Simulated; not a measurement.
**A computed series for Sb2Te3: response to strain**

Take Sb2Te3 in the Bi2Te3 type structure (space group R-3m, No. 166; a = 4.276 Å, c = 29.826 Å (hexagonal axes)) as the base. Axes: x lies along a and z along c of the hexagonal cell.

Strains are applied to the cell and any free atomic positions relax; under biaxial strain the out-of-plane vector relaxes too.

Computed with PBE-D3(BJ) (plane waves to 420 eV, PAW, no spin-orbit coupling), earlier PAW set.

Notes on the quantities. pressure: mean of the normal stresses, compression positive; energy relative to the base: free energy F.

| case | pressure | energy relative to the base | volume per atom |
|---|---|---|---|
| base | 0.0 GPa | 0 meV/atom | 31.49 Å³ |
| biaxial strain −2.70 %, plane normal [001], relaxed out of plane | 1.3 GPa | +10 meV/atom | 30.67 Å³ |
| isotropic strain −4.25 % | 7.9 GPa | +82 meV/atom | 27.64 Å³ |
| isotropic strain −1.98 % | … | … | 29.66 Å³ |
| isotropic strain −1.77 % | 2.6 GPa | +13 meV/atom | 29.85 Å³ |
| isotropic strain −1.37 % | 1.9 GPa | +7.3 meV/atom | 30.21 Å³ |

Question: What belongs in the blanks?

Answer: 
- isotropic strain −1.98 %, pressure: 3.0 GPa
- isotropic strain −1.98 %, energy relative to the base: +16 meV/atom

A case with no gap was solved on a k-mesh chosen for an insulator, which is coarse for it. Stability against distortions was not tested. All final runs are without spin polarisation.

The program is a first-principles code.
